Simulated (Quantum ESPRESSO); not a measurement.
Quantum ESPRESSO run on TiH2 (P4/nmm, 6 atoms in the cell): self-consistent single point

Method of the run: PBEsol, PseudoDojo standard norm-conserving (PBESOL) pseudopotentials (plane waves; Quantum ESPRESSO).

This input was run:

```fortran
&CONTROL
 calculation = 'scf'
 prefix = 'scf'
 outdir = './out'
 pseudo_dir = './'
 tprnfor = .true.
 tstress = .true.
/
&SYSTEM
 ibrav = 0
 nat = 6
 ntyp = 2
 ecutwfc = 85
 occupations = 'smearing'
 smearing = 'mp'
 degauss = 0.019992
/
&ELECTRONS
 conv_thr = 1.0d-9
 mixing_beta = 0.4
/
ATOMIC_SPECIES
Ti    47.8670  Ti.upf
H      1.0080  H.upf
CELL_PARAMETERS {angstrom}
   2.91242000     0.00000000     0.00000000
   0.00000000     2.91242000     0.00000000
   0.00000000     0.00000000     4.86288000
ATOMIC_POSITIONS {angstrom}
Ti    1.45621000    0.00000000    1.28506467
Ti    0.00000000    1.45621000    3.57781533
H     1.45621000    1.45621000    0.00000000
H     0.00000000    0.00000000    0.00000000
H     0.00000000    1.45621000    1.69199047
H     1.45621000    0.00000000    3.17088953
K_POINTS {automatic}
13 13 8  0 0 0
```

Output, abridged:

```
     Message from routine setup:
     using ibrav=0 with symmetry is DISCOURAGED, use correct ibrav instead
     G-vector sticks info
     --------------------
     sticks:   dense  smooth     PW     G-vecs:    dense   smooth      PW
     Sum         821     821    241                29433    29433    4757

     bravais-lattice index     =            0
     lattice parameter (alat)  =       5.5037  a.u.
     unit-cell volume          =     278.3544 (a.u.)^3
     number of atoms/cell      =            6
     number of atomic types    =            2
     number of electrons       =        28.00
     number of Kohn-Sham states=           18
     kinetic-energy cutoff     =      85.0000  Ry
     charge density cutoff     =     340.0000  Ry
     scf convergence threshold =      1.0E-09
     mixing beta               =       0.4000
     number of iterations used =            8  plain     mixing
     Exchange-correlation= PBESOL
                           (   1   4  10   8   0   0   0)

     crystal axes: (cart. coord. in units of alat)
               a(1) = (   1.000000   0.000000   0.000000 )
               a(2) = (   0.000000   1.000000   0.000000 )
               a(3) = (   0.000000   0.000000   1.669704 )

     reciprocal axes: (cart. coord. in units 2 pi/alat)
               b(1) = (  1.000000  0.000000  0.000000 )
               b(2) = (  0.000000  1.000000  0.000000 )
               b(3) = (  0.000000  0.000000  0.598908 )

     ./Ti.upf
     Pseudo is Norm-conserving + core correction, Zval = 12.0
     Using radial grid of 1586 points,  6 beta functions with:

     ./H.upf
     Pseudo is Norm-conserving, Zval =  1.0
     Using radial grid of 1180 points,  3 beta functions with:

     atomic species   valence    mass     pseudopotential
     Ti               12.00    47.86700     Ti( 1.00)
     H                 1.00     1.00800     H ( 1.00)

     16 Sym. Ops., with inversion, found ( 8 have fractional translation)

   Cartesian axes

     site n.     atom                  positions (alat units)
         1        Ti     tau(   1) = (   0.5000000   0.0000000   0.4412360  )
         2        Ti     tau(   2) = (   0.0000000   0.5000000   1.2284682  )
         3        H      tau(   3) = (   0.5000000   0.5000000   0.0000000  )
         4        H      tau(   4) = (   0.0000000   0.0000000   0.0000000  )
         5        H      tau(   5) = (   0.0000000   0.5000000   0.5809569  )
         6        H      tau(   6) = (   0.5000000   0.0000000   1.0887473  )

     number of k points=   140  Methfessel-Paxton smearing, width (Ry)=  0.0200

     Number of k-points >= 100: set verbosity='high' to print them.

     Dense  grid:    29433 G-vectors     FFT dimensions: (  36,  36,  54)

     Initial potential from superposition of free atoms

     starting charge      27.9970, renormalised to      28.0000

     Self-consistent Calculation

     iteration #  1     ecut=    85.00 Ry     beta= 0.40
     Davidson diagonalization with overlap
     ethr =  1.00E-02,  avg # of iterations =  2.2

     Threshold (ethr) on eigenvalues was too large:
     Diagonalizing with lowered threshold

     Davidson diagonalization with overlap
     ethr =  7.31E-04,  avg # of iterations =  2.2

     total energy              =    -241.99517556 Ry
     estimated scf accuracy    <       0.23552877 Ry

     iteration #  2     ecut=    85.00 Ry     beta= 0.40
     Davidson diagonalization with overlap
     ethr =  8.41E-04,  avg # of iterations =  2.0

     total energy              =    -242.01069292 Ry
     estimated scf accuracy    <       0.02584164 Ry

     iteration #  3     ecut=    85.00 Ry     beta= 0.40
     Davidson diagonalization with overlap
     ethr =  9.23E-05,  avg # of iterations =  4.4

     total energy              =    -242.01531780 Ry
     estimated scf accuracy    <       0.01012410 Ry

   [... 8 blocks of this kind left out ...]

     iteration # 12     ecut=    85.00 Ry     beta= 0.40
     Davidson diagonalization with overlap
     ethr =  1.63E-10,  avg # of iterations =  2.9

     total energy              =    -242.01976876 Ry
     estimated scf accuracy    <       0.00000007 Ry

     iteration # 13     ecut=    85.00 Ry     beta= 0.40
     Davidson diagonalization with overlap
     ethr =  1.63E-10,  avg # of iterations =  4.5

     End of self-consistent calculation

     Number of k-points >= 100: set verbosity='high' to print the bands.

     the Fermi energy is    12.7645 ev

!    total energy              =    -242.01976877 Ry
     estimated scf accuracy    <          7.7E-10 Ry
     smearing contrib. (-TS)   =       0.00088153 Ry
     internal energy E=F+TS    =    -242.02065030 Ry

     The total energy is F=E-TS. E is the sum of the following terms:
     one-electron contribution =     -80.17198071 Ry
     hartree contribution      =      49.64472593 Ry
     xc contribution           =     -37.59038595 Ry
     ewald contribution        =    -173.90300957 Ry

     convergence has been achieved in  13 iterations

     Forces acting on atoms (cartesian axes, Ry/au):

     atom    1 type  1   force =     0.00000000    0.00000000   -0.00334200
     atom    2 type  1   force =     0.00000000    0.00000000    0.00334200
     atom    3 type  2   force =     0.00000000    0.00000000    0.00000000
     atom    4 type  2   force =     0.00000000    0.00000000    0.00000000
     atom    5 type  2   force =     0.00000000    0.00000000   -0.00300440
     atom    6 type  2   force =     0.00000000    0.00000000    0.00300440

     Total force =     0.006355     Total SCF correction =     0.000116

          total   stress  (Ry/bohr**3)                   (kbar)     P=      -37.75
  -0.00026245   0.00000000   0.00000000          -38.61        0.00        0.00
   0.00000000  -0.00026245   0.00000000            0.00      -38.61        0.00
   0.00000000   0.00000000  -0.00024489            0.00        0.00      -36.02

   JOB DONE.
```

The run converged in 13 iterations.

The starting cell comes from a database of computed structures (which also holds hypothetical and non-ambient phases and stackings), without a prior relaxation at this level. Spin polarisation is off. With a pressure of about -4 GPa the cell is away from its equilibrium volume at this level.

Cost on one core of a shared machine: roughly 3 min.
